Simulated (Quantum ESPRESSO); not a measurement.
A short convergence ladder for BiTeBr (P3m1, 3 atoms in the cell)

```yaml
crystal:
  lattice:
    - [4.29670, 0.00000, 0.00000]
    - [-2.14835, 3.72105, 0.00000]
    - [0.00000, 0.00000, 6.78735]
  atoms:
    - { symbol: Bi, position: [0.00000, 0.00000, 0.01352] }
    - { symbol: Te, position: [0.33333, 0.66667, 0.26093] }
    - { symbol: Br, position: [0.66667, 0.33333, 0.73292] }
```

Base method: PBEsol, SSSP 1.1.2 efficiency (PBE) pseudopotentials (plane waves; Quantum ESPRESSO).

Base settings: ecutwfc = 40 Ry; ecutrho = 320 Ry; occupations = smearing; smearing = fermi-dirac; degauss = 0.000734986 Ry; input_dft = pbesol; potentials = {Bi: Bi_pbe_v1.uspp.F.UPF, Te: Te_pbe_v1.uspp.F.UPF, Br: br_pbe_v1.4.uspp.F.UPF}; K_POINTS = automatic 3 3 2 0 0 0; conv_thr = 1e-09 Ry; mixing_beta = 0.5.

**The width of Fermi-Dirac smearing**

The mesh stays at the base's, so the ladder's end is converged at best in this setting alone.

Only quantities that move along the ladder and can be compared are tabulated; the gap is left out on so coarse a mesh.

| degauss | free energy less the last step's (meV/atom) | pressure (GPa) | largest difference of a force vector from the last step's (eV/Å) |
|---|---|---|---|
| 0.073499 Ry | -619.74 | 2.99 | 0.705 |
| 0.036749 Ry | -70.73 | 0.05 | 0.084 |
| 0.0147 Ry | -1.32 | -0.45 | 0.003 |
| 0.0073499 Ry | -0.02 | -0.46 | 0.000 |
| 0.00147 Ry | 0.00 | -0.46 | 0.000 |

Widest degauss that holds the free energy within 0.5 meV/atom of the last step, with all finer ones: 0.0073499 Ry; the step before is off by 1.3 meV/atom.

Widest degauss that holds the pressure within 0.05 GPa of the last step, with all finer ones: 0.0147 Ry; the step before is off by 0.52 GPa.

Widest degauss that holds the forces within 0.01 eV/Å of the last step, with all finer ones: 0.0147 Ry; the step before is off by 0.084 eV/Å.

On the base run: the starting cell comes from a database of computed structures (which also holds hypothetical and non-ambient phases and stackings), without a prior relaxation at this level. Its lattice was rescaled by up to half a per cent. One atom was moved a little off its site on purpose.
